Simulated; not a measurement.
The parent structure is Ge in the diamond structure (space group Fd-3m, No. 227; a = 5.762 Å).

Computed with PBE (PAW; 420 eV plane waves; without spin-orbit coupling), earlier PAW set.

Before the change:

```
Property            Value
---------------  --------
Band gap             zero
Volume per atom  23.92 Å³
```

Perturbation: Ru takes the place of Ge on all its sites; the structure is relaxed again.

Tabulated Pauling electronegativity and covalent radius: Ge 2.01, 1.20 Å; Ru 2.20, 1.46 Å.

Problem. Predict the new band gap.

Solution. The band gap stays zero.

Problem. What does the calculation give for the volume per atom after the change?

Solution. The volume per atom shrinks by 3.63 Å³, from 23.92 Å³ to 20.29 Å³.

No phonon test of stability was made. As relaxed here, Ru is a hypothetical phase, not in the database extracts checked. The final runs are not spin-polarised. A zero or small gap of Ge can be the functional's error rather than a property of the material.
